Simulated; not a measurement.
```yaml
crystal:
  lattice:
    - [4.20770, 0.00000, 0.00000]
    - [0.00000, 6.90156, 0.00000]
    - [0.00000, 0.00000, 14.09146]
  atoms:
    - { symbol: In, position: [0.00000, 0.00971, 0.00120] }
    - { symbol: P, position: [0.00000, 0.38695, 0.99673] }
    - { symbol: In, position: [0.50000, 0.51251, 0.08350] }
    - { symbol: P, position: [0.50000, 0.88760, 0.08868] }
    - { symbol: In, position: [0.50000, 0.01251, 0.26096] }
    - { symbol: P, position: [0.50000, 0.38760, 0.25578] }
    - { symbol: In, position: [0.00000, 0.50971, 0.34326] }
    - { symbol: P, position: [0.00000, 0.88695, 0.34773] }
    - { symbol: Al, position: [0.00000, 0.99287, 0.50818] }
    - { symbol: As, position: [0.00000, 0.36097, 0.51873] }
    - { symbol: Al, position: [0.50000, 0.49157, 0.59455] }
    - { symbol: As, position: [0.50000, 0.86182, 0.58483] }
    - { symbol: Al, position: [0.50000, 0.99157, 0.74991] }
    - { symbol: As, position: [0.50000, 0.36182, 0.75963] }
    - { symbol: Al, position: [0.00000, 0.49287, 0.83628] }
    - { symbol: As, position: [0.00000, 0.86097, 0.82574] }
```

Calculation: PBE (plane waves to 420 eV, PAW). Spin–orbit coupling is left out; PBE gaps are too small against experiment. Its k-point mesh 6×4×2, Fermi–Dirac width 0.01 eV.

Q: This cell holds two materials in layers. Name them, and give its gap.

A: A (10-10) superlattice of 2 layers of InP and 2 of AlAs (both in the wurtzite type), in-plane lattice that of InP; the cell holds In4P4Al4As4 (InP and AlAs held in this type, which need not be the stable form).
| Quantity | Value |
|---|---|
| strain of bulk AlAs held on this lattice, in plane and along the normal | +4.10 and +3.89 %, then -2.25 % |
| PBE gap of the superlattice over the mesh and listed points off it | 0.81 eV |
